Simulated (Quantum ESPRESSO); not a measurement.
## Input and output of a self-consistent single point for ZnGa2Te4 (I-4, 7 atoms in the cell) (Quantum ESPRESSO)

Method: LDA (PZ), GBRV 1.5 ultrasoft (LDA) pseudopotentials (plane waves; Quantum ESPRESSO 7.5).

Input:

```fortran
&CONTROL
   calculation = 'scf'
   prefix = 'run'
   outdir = './work'
   pseudo_dir = './'
   tprnfor = .true.
   tstress = .true.
/
&SYSTEM
   ibrav = 0
   nat = 7
   ntyp = 3
   ecutwfc = 50
   ecutrho = 250
   occupations = 'fixed'
   nbnd = 45
/
&ELECTRONS
   conv_thr = 1e-10
   mixing_beta = 0.4
/
ATOMIC_SPECIES
Zn    65.3800  zn_lda_v1.uspp.F.UPF
Ga    69.7230  ga_lda_v1.4.uspp.F.UPF
Te   127.6000  te_lda_v1.uspp.F.UPF
ATOMIC_POSITIONS {bohr}
Zn    0.0000000000    0.0000000000    0.0000000000
Ga    0.0000000000    0.0000000000   11.1735896372
Ga    5.6355582564    0.0000000000    5.5867948186
Te    2.9520181259   -2.6480361135   14.1334735321
Te    2.9875221429    2.6835401305   -2.9598838949
Te    2.6835401305    8.2835943699    2.9598838949
Te    2.6480361135    2.9520181259    8.2137057423
K_POINTS {automatic}
3 3 3  0 0 0
CELL_PARAMETERS {bohr}
  -5.6355582564     5.6355582564    11.1735896372
   5.6355582564    -5.6355582564    11.1735896372
   5.6355582564     5.6355582564   -11.1735896372
```

Output, abridged:

```
     Message from routine setup:
     using ibrav=0 with symmetry is DISCOURAGED, use correct ibrav instead
     G-vector sticks info
     --------------------
     sticks:   dense  smooth     PW     G-vecs:    dense   smooth      PW
     Sum        3549    2825    801                94769    67839   10103

     bravais-lattice index     =            0
     lattice parameter (alat)  =      13.7247  a.u.
     unit-cell volume          =    1419.4712 (a.u.)^3
     number of atoms/cell      =            7
     number of atomic types    =            3
     number of electrons       =        82.00
     number of Kohn-Sham states=           45
     kinetic-energy cutoff     =      50.0000  Ry
     charge density cutoff     =     250.0000  Ry
     scf convergence threshold =      1.0E-10
     mixing beta               =       0.4000
     number of iterations used =            8  plain     mixing
     Exchange-correlation= SLA  PZ   NOGX NOGC
                           (   1   1   0   0   0   0   0)

     crystal axes: (cart. coord. in units of alat)
               a(1) = (  -0.410613   0.410613   0.814121 )
               a(2) = (   0.410613  -0.410613   0.814121 )
               a(3) = (   0.410613   0.410613  -0.814121 )

     reciprocal axes: (cart. coord. in units 2 pi/alat)
               b(1) = (  0.000000  1.217690  0.614159 )
               b(2) = (  1.217690  0.000000  0.614159 )
               b(3) = (  1.217690  1.217690  0.000000 )

     ./zn_lda_v1.uspp.F.UPF
     Pseudo is Ultrasoft, Zval = 20.0
     Using radial grid of  943 points,  6 beta functions with:
     Q(r) pseudized with  8 coefficients,  rinner =    1.100   1.100   1.100
                                                       1.100   1.100

     ./ga_lda_v1.4.uspp.F.UPF
     Pseudo is Ultrasoft + core correction, Zval = 19.0
     Using radial grid of  871 points,  6 beta functions with:
     Q(r) pseudized with  8 coefficients,  rinner =    1.250   1.250   1.250
                                                       1.250   1.250

     ./te_lda_v1.uspp.F.UPF
     Pseudo is Ultrasoft + core correction, Zval =  6.0
     Using radial grid of  891 points,  5 beta functions with:
     Q(r) pseudized with  6 coefficients,  rinner =    1.800   1.800   1.800
                                                       1.800   1.800

     atomic species   valence    mass     pseudopotential
     Zn               20.00    65.38000     Zn( 1.00)
     Ga               19.00    69.72300     Ga( 1.00)
     Te                6.00   127.60000     Te( 1.00)

      4 Sym. Ops. (no inversion) found

   Cartesian axes

     site n.     atom                  positions (alat units)
         1        Zn     tau(   1) = (   0.0000000   0.0000000   0.0000000  )
         2        Ga     tau(   2) = (   0.0000000   0.0000000   0.8141211  )
         3        Ga     tau(   3) = (   0.4106135   0.0000000   0.4070605  )
         4        Te     tau(   4) = (   0.2150876  -0.1929391   1.0297817  )
         5        Te     tau(   5) = (   0.2176744   0.1955259  -0.2156607  )
         6        Te     tau(   6) = (   0.1955259   0.6035526   0.2156607  )
         7        Te     tau(   7) = (   0.1929391   0.2150876   0.5984604  )

     number of k points=     6
                       cart. coord. in units 2pi/alat
        k(    1) = (   0.0000000   0.0000000   0.0000000), wk =   0.0740741
        k(    2) = (   0.4058967   0.4058967   0.0000000), wk =   0.2962963
        k(    3) = (   0.4058967   0.0000000   0.2047198), wk =   0.5925926
        k(    4) = (   0.8117934   0.4058967   0.2047198), wk =   0.5925926
        k(    5) = (  -0.0000000  -0.0000000   0.4094395), wk =   0.1481481
        k(    6) = (  -0.0000000   0.8117934  -0.0000000), wk =   0.2962963

     Dense  grid:    94769 G-vectors     FFT dimensions: (  72,  72,  72)

     Smooth grid:    67839 G-vectors     FFT dimensions: (  64,  64,  64)

     Initial potential from superposition of free atoms

     starting charge      79.9992, renormalised to      82.0000

     Self-consistent Calculation

     iteration #  1     ecut=    50.00 Ry     beta= 0.40
     Davidson diagonalization with overlap
     ethr =  1.00E-02,  avg # of iterations =  3.8

     total energy              =   -1357.45879653 Ry
     estimated scf accuracy    <      69.55966741 Ry

     iteration #  2     ecut=    50.00 Ry     beta= 0.40
     Davidson diagonalization with overlap
     ethr =  1.00E-02,  avg # of iterations =  3.5

     total energy              =   -1394.52617954 Ry
     estimated scf accuracy    <      79.83873199 Ry

     iteration #  3     ecut=    50.00 Ry     beta= 0.40
     Davidson diagonalization with overlap
     ethr =  1.00E-02,  avg # of iterations =  4.0

     total energy              =   -1398.90065332 Ry
     estimated scf accuracy    <      11.03330394 Ry

   [... 13 blocks of this kind left out ...]

     iteration # 17     ecut=    50.00 Ry     beta= 0.40
     Davidson diagonalization with overlap
     ethr =  7.10E-13,  avg # of iterations =  4.2

     total energy              =   -1397.51116923 Ry
     estimated scf accuracy    <          1.5E-10 Ry

     iteration # 18     ecut=    50.00 Ry     beta= 0.40
     Davidson diagonalization with overlap
     ethr =  1.83E-13,  avg # of iterations =  2.2

     End of self-consistent calculation

          k = 0.0000 0.0000 0.0000 (  8489 PWs)   bands (ev):

  -119.4354 -88.5192 -88.5144 -88.5144 -88.5075 -88.5075 -88.4963 -74.0695
   -74.0575 -74.0575  -9.4011  -9.3988  -9.3988  -9.3548  -9.3405  -9.3405
    -9.3187  -9.3131  -9.3064  -9.2894  -6.6826  -4.9552  -4.9552  -4.9464
    -1.5041  -1.2874  -1.2801  -1.2801  -1.2647  -1.0964  -0.1575   1.7741
     1.9689   2.4083   2.4083   2.7564   3.5018   3.5018   5.5033   5.5848
     5.5848   6.6107   7.1959   7.5769   9.4636

          k = 0.4059 0.4059 0.0000 (  8488 PWs)   bands (ev):

  -119.4354 -88.5192 -88.5144 -88.5144 -88.5075 -88.5075 -88.4963 -74.0695
   -74.0575 -74.0575  -9.4108  -9.3923  -9.3888  -9.3593  -9.3524  -9.3408
    -9.3173  -9.3112  -9.3057  -9.2895  -6.1205  -5.3802  -5.2771  -5.0429
    -1.3870  -1.3289  -1.2923  -1.2884  -1.2535  -0.9114  -0.2907   1.0023
     1.9511   2.5526   3.1450   3.5312   3.7448   4.0614   4.2067   4.7019
     5.3256   7.4192   7.4984   8.2135   9.5356

   [... 4 blocks of this kind left out ...]

     highest occupied, lowest unoccupied level (ev):     5.5848    6.6107

!    total energy              =   -1397.51116923 Ry
     estimated scf accuracy    <          1.6E-11 Ry

     The total energy is the sum of the following terms:
     one-electron contribution =   -1414.23860235 Ry
     hartree contribution      =     727.93917660 Ry
     xc contribution           =    -194.64066874 Ry
     ewald contribution        =    -516.57107474 Ry

     convergence has been achieved in  18 iterations

     Forces acting on atoms (cartesian axes, Ry/au):

     atom    1 type  1   force =     0.00000000    0.00000000    0.00000000
     atom    2 type  2   force =     0.00000000    0.00000000    0.00000000
     atom    3 type  2   force =    -0.00000000    0.00000000   -0.00000000
     atom    4 type  3   force =     0.00545308    0.00189244    0.00258135
     atom    5 type  3   force =     0.00189244   -0.00545308   -0.00258135
     atom    6 type  3   force =    -0.00545308   -0.00189244    0.00258135
     atom    7 type  3   force =    -0.00189244    0.00545308   -0.00258135

     Total force =     0.012646     Total SCF correction =     0.000006

          total   stress  (Ry/bohr**3)                   (kbar)     P=      -12.54
  -0.00008158  -0.00000000   0.00000000          -12.00       -0.00        0.00
   0.00000000  -0.00008158   0.00000000            0.00      -12.00        0.00
  -0.00000000   0.00000000  -0.00009247           -0.00        0.00      -13.60

   JOB DONE.
```

The run converged in 18 iterations.

The starting cell comes from a database of computed structures (which also holds hypothetical and non-ambient phases and stackings), without a prior relaxation at this level. Its lattice was rescaled by a random factor within 2.5 % of one. Spin-orbit coupling is off.

Cost on one core of a shared machine: roughly 2 min.
